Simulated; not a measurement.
# Worked example: self-consistent single point of ScCuO2 (R-3m, 4 atoms in the cell) in the unnamed code

Method of the run: LDA (PW92), default PAW files made with PBE (plane waves; the unnamed code).

This input was run:

Unnamed-code input:
```yaml
crystal:
  lattice:
    - [1.61966300, 0.93511300, 5.71802500]
    - [-1.61966300, 0.93511300, 5.71802500]
    - [0.00000000, -1.87022600, 5.71802500]
  atoms:
    - { symbol: Sc, position_ang: [0.00000000, 0.00000000, 8.57703750] }
    - { symbol: Cu, position_ang: [0.00000000, 0.00000000, 0.00000000] }
    - { symbol: O, position_ang: [0.00000000, 0.00000000, 15.32143655] }
    - { symbol: O, position_ang: [0.00000000, 0.00000000, 1.83263845] }
basis:
  ecutwfc: 420.0
kpoints:
  mp_grid: { grid: [9, 9, 9] }
hamiltonian:
  xc: lda
  pseudopotentials: { kind: paw }
scf:
  occupations: { method: fermi_dirac, width: 0.01 }
output:
  forces: true
  eigenvalues: true
  stress: true
```

Output (repeated stretches shortened):

```
WARN dft: RAYON_NUM_THREADS=1 ignored (pool sized by the plan → 1); use --threads N
basis.fft_grid_basis auto: the FFT boxes are laid along the combinations [[1, 0, -1], [0, 1, -1], [0, 0, 1]] of the cell's own vectors, 3.239, 3.239 and 6.016 …
Pseudopotentials: kind: paw
Pseudopotential: Sc, paw, valence charge 11
Pseudopotential: Cu, paw, valence charge 19
Pseudopotential: O, paw, valence charge 6
Crystal: 4 atoms, lattice volume = 51.962 Å³
Basis set: ecut = 420 eV, 1045 PW (Γ), FFT grids on a1−a3, a2−a3, a3
Bands: 26, of which v1, the nominal top of the filled ones, is band 21 counted from 1 (20 counted from 0)
Symmetry: 12 space group operations
Space group: R-3m (ITA 166), of the structure as read, at distance tolerance 3.7e-5 Å
k-points: 85 of 729
PAW frozen core: Sc, regenerated for the run's functional, and the local potential with it
PAW frozen core: Cu, regenerated for the run's functional, and the local potential with it
PAW frozen core: O, regenerated for the run's functional, and the local potential with it
Initial density: superposition of atomic densities (neutral atoms: chi_scale 0, normalization atom), corrected by the library's trained network
Initial wavefunctions: pseudopotential atomic-orbital guess
Eigensolver: davidson
Functional: x = slater, c = lda
SCF iter   1: F=—  HF=-9759.904039 eV  |F-HF|=—  |Δ(HF+E_count)|=         —  Δρ=2.00e-2  dr2=1.59e-1  ethr=1.77e-3  ⟨swp⟩=5.4  Hψ=8049  notcnv=0
all-band conjugate gradients solve this SCF's bands
preconditioner: auto → none
SCF iter   2: F=—  HF=-9759.908952 eV  |F-HF|=—  |Δ(HF+E_count)|=   4.91e-3  Δρ=2.16e-2  dr2=1.82e-1  ethr=3.78e-4  ⟨swp⟩=2.1  Hψ=4352  notcnv=0  defer=85
SCF iter   3: F=—  HF=-9759.867826 eV  |F-HF|=—  |Δ(HF+E_count)|=   4.11e-2  Δρ=4.90e-3  dr2=6.59e-3  ethr=3.78e-4  ⟨swp⟩=2.0  Hψ=3366  notcnv=0  defer=85
SCF iter   4: F=—  HF=-9759.866763 eV  |F-HF|=—  |Δ(HF+E_count)|=   1.06e-3  Δρ=1.69e-3  dr2=8.30e-4  ethr=1.57e-5  ⟨swp⟩=2.0  Hψ=3623  notcnv=0  defer=85
SCF iter   5: F=—  HF=-9759.866551 eV  |F-HF|=—  |Δ(HF+E_count)|=   2.12e-4  Δρ=7.53e-4  dr2=1.03e-4  ethr=1.98e-6  ⟨swp⟩=2.0  Hψ=3415  notcnv=0  defer=85
SCF iter   6: F=—  HF=-9759.866530 eV  |F-HF|=—  |Δ(HF+E_count)|=   2.13e-5  Δρ=2.05e-4  dr2=8.01e-6  ethr=2.45e-7  ⟨swp⟩=2.1  Hψ=3801  notcnv=0  defer=85
SCF iter   7: F=—  HF=-9759.866517 eV  |F-HF|=—  |Δ(HF+E_count)|=   1.24e-5  Δρ=1.93e-5  dr2=1.37e-7  ethr=1.91e-8  ⟨swp⟩=2.0  Hψ=3505  notcnv=0  defer=85
SCF iter   8: F=-9759.866517 eV  HF=-9759.866517 eV  |F-HF|=1.47e-8  |Δ(HF+E_count)|=   2.64e-8  Δρ=8.56e-6  dr2=2.05e-8  ethr=2.38e-10  ⟨swp⟩=7.3  Hψ=8543  notcnv=0
SCF 1 converged in 8 iterations: F = -9759.866517 eV  dr2 = 2.05e-8
SCF converged after 8 iterations
Free energy (F): -9759.866517 eV
Harris-Foulkes:  -9759.866517 eV  (|F-HF|=1.47e-8)
Internal energy: -9759.866517 eV  (E = F + TS)
E sigma→0 (E₀):  -9759.866517 eV
Fermi energy:    9.874702 eV
--- Per-component energies (eV) ---
  E_band       = -648.860970
  E_kinetic    = 909.496594
  E_local      = -6649.556303  (includes V_loc(G=0)·N_el)
  E_nonlocal   = 580.533487
  E_hartree    = 2793.407475
  E_xc         = -336.761397
  E_vxc        = -429.982687  (∫ρ·V_xc dr)
  E_paw        = -2799.280354  (= ΣΔE_a)
  E_vpaw       = -646.182626  (= ΣTr[D̂ρ^β])
  E_aug_tail   = 0.005235  (compensation charges beyond the density's cutoff)
  E_ewald      = -4258.659680
  E_core_change = 0.948426  (= ΣΔE_core)
  E_smearing   = -0.000000  (= −TS)
  E_closure    = -0.000000  (closes the sum)
  Σ components = -9759.866517   (vs F -9759.866517, Δ=0.00e0)
--- Forces (eV/Å), atoms counted from 1 ---
  atom   1  Sc    -0.00000000    -0.00000000     0.00000000
  atom   2  Cu     0.00000000     0.00000000    -0.00000000
  atom   3  O     -0.00000000    -0.00000000     0.02325585
  atom   4  O     -0.00000000     0.00000000    -0.02325585
  max |Σ_I F_I| component: 2.31e-18 eV/Å
--- Stress (GPa, compression-positive) ---
       -8.483792       0.000000      -0.000000
        0.000000      -8.483792       0.000000
       -0.000000       0.000000     -13.416566
  P = ⅓ Tr σ = -10.1281 GPa (-101.281 kbar)
  The stress holds the Pulay correction. Without it, at fixed plane waves, as pw.x and ABINIT print it: P = -10.7697 GPa
--- Band table (eV; the first three rows and the last of 85) ---
  k-point 0: bands = ["-101.5648", "-59.5956", "-59.2992", "-59.2992", "-39.4583", "-18.5165", "-18.1804", "-18.1804", "-9.4723", "-8.1916", "2.2430", "4.4471", "4.4471", "5.6895", "5.9917", "6.7365", "6.7365", "7.5193", "7.5193", "7.8950", [...]
  k-point 1: bands = ["-101.5647", "-59.5956", "-59.2996", "-59.2993", "-39.4513", "-18.4985", "-18.2545", "-18.1925", "-9.3546", "-8.2452", "2.3833", "4.2416", "4.5178", "5.7806", "5.9047", "6.5747", "6.6931", "7.5036", "7.5715", "7.9225", [...]
  k-point 2: bands = ["-101.5647", "-59.5955", "-59.3007", "-59.2996", "-39.4336", "-18.4650", "-18.4229", "-18.2232", "-9.0645", "-8.3752", "2.7489", "3.9743", "4.7004", "5.1473", "6.0058", "6.2134", "6.8938", "7.5223", "7.6944", "8.0300", [...]
  k-point 84: bands = ["-101.5647", "-59.5956", "-59.2996", "-59.2993", "-39.4513", "-18.5006", "-18.2543", "-18.1925", "-9.1710", "-8.4757", "3.5705", "3.6828", "4.7627", "5.0474", "5.6910", "5.8963", "6.2731", "7.4999", "7.5704", "8.4375", [...]
```

The run converged in 8 iterations.

The starting cell comes from a database of computed structures (which also holds hypothetical and non-ambient phases and stackings), without a prior relaxation at this level. Its lattice was rescaled by up to half a per cent. With a pressure of about -10 GPa the cell is away from its equilibrium volume at this level. The unnamed code's pressure includes its estimate of the finite-basis (Pulay) stress. Without the estimate this run gives -10.77 GPa.
